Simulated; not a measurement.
Consider this model of amorphous carbon (C$_{72}$).

```
CELL_PARAMETERS angstrom
      8.73672     0.00000     0.00000
      0.00000     8.73672     0.00000
      0.00000     0.00000     8.73672
ATOMIC_POSITIONS crystal
  C  0.38339 0.60199 0.55258
  C  0.30478 0.09234 0.53214
  C  0.41201 0.22595 0.08215
  C  0.15224 0.49502 0.04328
  C  0.05889 0.98019 0.42866
  C  0.87642 0.81861 0.01631
  C  0.78732 0.95126 0.77707
  C  0.83166 0.99916 0.62472
  C  0.80327 0.39865 0.80814
  C  0.72724 0.08668 0.53009
  C  0.99420 0.98405 0.57701
  C  0.14663 0.13964 0.03418
  C  0.73749 0.72977 0.04029
  C  0.46582 0.21552 0.34655
  C  0.88626 0.09878 0.27417
  C  0.98447 0.80710 0.14352
  C  0.53314 0.91308 0.94816
  C  0.09804 0.59369 0.47437
  C  0.63908 0.42943 0.85906
  C  0.46685 0.73992 0.33619
  C  0.09028 0.45818 0.74353
  C  0.52838 0.33560 0.11235
  C  0.13630 0.59346 0.15844
  C  0.72704 0.30190 0.31614
  C  0.99427 0.96818 0.26317
  C  0.13896 0.01167 0.15917
  C  0.53251 0.07556 0.74091
  C  0.25430 0.06491 0.26462
  C  0.96198 0.62487 0.37363
  C  0.96489 0.42050 0.84797
  C  0.90877 0.89606 0.88172
  C  0.21030 0.03929 0.41457
  C  0.62725 0.97700 0.82591
  C  0.25430 0.05748 0.67829
  C  0.31501 0.14081 0.96572
  C  0.58403 0.47488 0.01614
  C  0.15246 0.84712 0.09672
  C  0.78620 0.40892 0.65062
  C  0.52098 0.65297 0.46279
  C  0.24375 0.71910 0.17753
  C  0.50747 0.75956 0.17897
  C  0.42422 0.55832 0.00939
  C  0.30269 0.73088 0.33698
  C  0.00851 0.41398 0.00922
  C  0.03555 0.24742 0.06078
  C  0.35891 0.96381 0.93005
  C  0.24815 0.64892 0.46219
  C  0.84387 0.35634 0.21655
  C  0.57568 0.31044 0.27308
  C  0.54345 0.46549 0.72872
  C  0.92715 0.22678 0.18041
  C  0.38678 0.51650 0.68952
  C  0.28438 0.48958 0.94500
  C  0.39055 0.67908 0.10132
  C  0.87824 0.49533 0.12057
  C  0.36873 0.16475 0.23044
  C  0.59925 0.81872 0.05684
  C  0.73022 0.57345 0.06681
  C  0.19932 0.88055 0.93664
  C  0.64479 0.46757 0.60411
  C  0.77620 0.14836 0.38217
  C  0.98052 0.63548 0.20613
  C  0.07530 0.92669 0.84485
  C  0.25358 0.48053 0.79007
  C  0.45101 0.15935 0.49442
  C  0.57652 0.12308 0.59395
  C  0.04610 0.49547 0.59319
  C  0.66088 0.57456 0.48316
  C  0.36665 0.07818 0.80149
  C  0.89303 0.47451 0.56133
  C  0.82809 0.57337 0.44667
  C  0.10755 0.99491 0.69857
```

The numbers are results of PBE-D3(BJ), scalar-relativistic without spin-orbit coupling (plane waves to 420 eV, PAW), not measurements. Neutral PBE cell, which sets geometry, pressure and energy: sampling: a 2×2×2 Γ-centred mesh; Fermi-Dirac width 0.05 eV; no spin polarisation.

The cell was made by melting and quenching with the CHGNet potential and then relaxed with DFT. The hot cell started wider than the set density and was brought back towards it in steps. It is the lowest in DFT energy of 2 quenches. It is a model cell: composition and starting density were chosen by hand, and all elements were melted together. The geometry includes D3(BJ) dispersion. A short ab initio anneal came between quench and relaxation. Its density started from a set value of 2.27 and ended at 2.15 g/cm³. The simulated quench (nominally 410 K/ps over its main leg) is rapid and tends to freeze in more defects than a deposited or slowly cooled glass has. A cell of this size samples the disorder only roughly. The volume was free in the relaxation, at fixed shape.

Problem. Give the pressure, the energy against reference phases and the spacing of the highest filled and lowest empty levels.

Solution. 
- Pressure on a 2×2×2 Γ-centred mesh = -0.06 GPa
- Largest force and stress component on that mesh (the relaxation ran on one k-point at (1/4, 1/4, 1/4)) = 0.47 eV/Å and 7.1 GPa
- Energy relative to graphite (lowest mix at this level among the phases computed, not always the ambient ones) = 0.557 eV/atom
- Gap on a 2×2×2 Γ-centred mesh (PBE) = within the smearing (under twice its width)

Problem. At PBE and the zone centre, how localised are the states just below and above the Fermi level (participation number: the atoms over which a state spreads)?

Solution. The highest filled state is spread over 23.5 atoms' worth, largest on C39, with weights by element (charge in smoothed Voronoi cells) C 1.00. The lowest empty state is spread over 16.7 atoms' worth, largest on C41, with weights by element (charge in smoothed Voronoi cells) C 1.00.

The levels at the Fermi energy are partly filled. A closed spacing in one fast-quenched cell at PBE doesn't show the material to be a metal.

Bonds are counted up to C-C 1.82 Å.
